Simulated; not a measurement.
Consider TiC in the rock salt structure (space group Fm-3m, No. 225; relaxed with 0.1 eV smearing).

```
CELL_PARAMETERS angstrom
      0.00000     2.16654     2.16654
      2.16654     0.00000     2.16654
      2.16654     2.16654     0.00000
ATOMIC_POSITIONS crystal
  Ti 0.00000 0.00000 0.00000
  C  0.50000 0.50000 0.50000
```

Cartesian axes are those of the cell as printed.

All numbers come from PBE (PAW, no spin-orbit coupling).

Modification: biaxial strain +1.00 %, plane normal [001], relaxed out of plane (Cartesian); in-plane vectors clamped, the third vector and the atoms free.

**Question.** Estimate the effect on the ratio −ε⊥/ε∥.

**Answer.** The ratio −ε⊥/ε∥ is 0.46.

**Question.** Estimate the effect on the energy relative to the base.

**Answer.** The energy rises by 3.5 meV/atom.

Whether these cells are dynamically stable was not tested. The final runs are not spin-polarised.
